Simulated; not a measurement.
A (111) superlattice of 4 double layers of CdS and 5 of HgSe (both in the zinc blende type), in-plane lattice that of CdS; the cell holds Cd4S4Hg5Se5 (CdS held in this type, which need not be the stable form). The layers are 13.7 Å (CdS) and 18.9 Å (HgSe) thick, and the averaged potential energy of an electron has a slope of +2.1 MV/cm × e in CdS.

Calculation: PBE (plane waves to 420 eV, PAW). Spin–orbit coupling is left out. The supercell has no gap at this level, so free carriers can screen part of the fields. Its k-point mesh 9×9×1, Fermi–Dirac width 0.01 eV.

Task: What slope does periodicity ask of HgSe, and what drop builds up across CdS?

Result: The potential must return over a period, so the slope in HgSe is −(+2.1) × 13.7 / 18.9 = -1.5 MV/cm × e if the steps at the two interfaces cancel; the supercell shows -1.3. The drop across CdS is about 0.3 eV.
